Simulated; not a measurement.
Substrate model: alpha-Al2O3(0001), fully hydroxylated, (sqrt3 x sqrt3)R30 cell, 3 oxygen layers, lowest OH layer fixed; cell 8.3 x 8.3 Å at 120°; about 4 Å thick over the host's atoms, 18 atoms held. These are PBE-D3(BJ) (plane waves to 420 eV, PAW) values and carry that method's errors. Sampling: 1x1x1 k points. The slab states were run without spin polarisation. Results hold for this slab, coverage and mesh. All energies are electronic energies at 0 K, without vibrations. Each state was relaxed from one prepared geometry.

One BCl3 a cell is brought to alpha-Al2O3(0001). Relaxed result near the molecule:

```
atom     x (Å)  y (Å)  z (Å)
------  ------  -----  -----
O(7)    -4.008  1.291  6.224
H(51)   -3.592  4.309  7.040
H(52)   -5.956  0.153  7.023
H(53)   -1.325  0.434  7.059
H(55)   -4.464  2.156  6.230
B(a0)   -3.991  1.258  9.193
Cl(a1)  -3.988  3.007  9.255
Cl(a2)  -5.514  0.396  9.314
Cl(a3)  -2.492  0.370  9.325
```

**Question.** What is the adsorption energy against the free BCl3 and the slab before, and how much of it is dispersion?

**Answer.** -0.48 eV (negative: bound); the D3 term gives -0.47 eV of it. Its closest contacts to the rest of the cell: Cl(a2)...H(52) 2.35 Å, Cl(a3)...H(53) 2.55 Å, Cl(a1)...H(51) 2.60 Å.
